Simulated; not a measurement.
Base system: NiSi$_{2}$ (space group Fm-3m, No. 225; a = 5.446 Å; not spin-polarised; relaxed with 0.1 eV smearing). Axes: x, y, z lie along the cube axes.

All numbers come from plane-wave PAW DFT at the PBE level (unnamed code 420 eV), spin-orbit coupling left out.

Now apply this change: biaxial strain −1.06 %, plane normal [110], relaxed out of plane (Cartesian); in-plane vectors clamped, the third vector and the atoms free.

Task: Predict the new ratio −ε⊥/ε∥ and energy relative to the base.

Result: The ratio −ε⊥/ε∥ is 0.97; the energy goes up by 2.2 meV/atom.

Whether these cells are dynamically stable was not tested. Seeded moments were not kept for the base. All final runs are without spin polarisation.
